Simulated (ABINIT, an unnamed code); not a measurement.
An ABINIT input for a self-consistent single point of Ti3In (I4/mmm, 4 atoms in the cell) (DFT, LDA (PW92), plane waves, PAW (JTH v2.0 LDA PAW)):

```
# Ti3In, JTH v2.0 LDA PAW
pp_dirpath "./"
pseudos "Ti.LDA_PW-JTH.xml, In.LDA_PW-JTH.xml"
acell 3*1.0
rprim
        -3.8051638629    3.8051638629    8.1293353368
         3.8051638629   -3.8051638629    8.1293353368
         3.8051638629    3.8051638629   -8.1293353368
natom 4
ntypat 2
znucl 22 49
typat 1 1 1 2
xcart
        -0.0000000000    3.8051638629    4.0646676684
         3.8051638629   -0.0000000000    4.0646676684
        -0.0000000000   -0.0000000000    8.1293353368
         0.0000000000    0.0000000000    0.0000000000
ecut 30
pawecutdg 60
ixc 7
occopt 3
tsmear 0.00367493
nband 33
kptopt 1
ngkpt 8 8 8
nshiftk 1
shiftk 0 0 0
nstep 50
tolvrs 1.0e-11
prtwf 0
prtden 0
enunit 2
```

### Question
Give the unnamed-code input for the same structure, mesh, smearing and functional.

### Answer
One input that does it (others would too):

Unnamed-code input:
```yaml
# Ti3In
crystal:
  lattice:
    - [-2.013606, 2.013606, 4.301859]
    - [2.013606, -2.013606, 4.301859]
    - [2.013606, 2.013606, -4.301859]
  atoms:
    - { symbol: Ti, position: [0.750000, 0.250000, 0.500000] }
    - { symbol: Ti, position: [0.250000, 0.750000, 0.500000] }
    - { symbol: Ti, position: [0.500000, 0.500000, 0.000000] }
    - { symbol: In, position: [0.000000, 0.000000, 0.000000] }
basis:
  ecutwfc: 30.9 Ry
kpoints:
  mp_grid:
    grid: [8, 8, 8]
hamiltonian:
  xc: lda
  pseudopotentials:
    paw: { folder: ./paw }
    kind: paw
scf:
  occupations:
    method: fermi_dirac
    width: 0.0073 Ry
output:
  forces: true
  eigenvalues: true
  stress: true
```

Basis settings and potentials, where a program has them, do not carry over. This input uses DFT, LDA (PW92), plane waves, PAW files made with PBE. LDA parametrisations can differ slightly between programs. The width in Ry is rounded to four decimals.

The starting cell comes from a database of computed structures (which also holds hypothetical and non-ambient phases and stackings), without a prior relaxation at this level. Its lattice was rescaled by a random factor within 2.5 % of one.
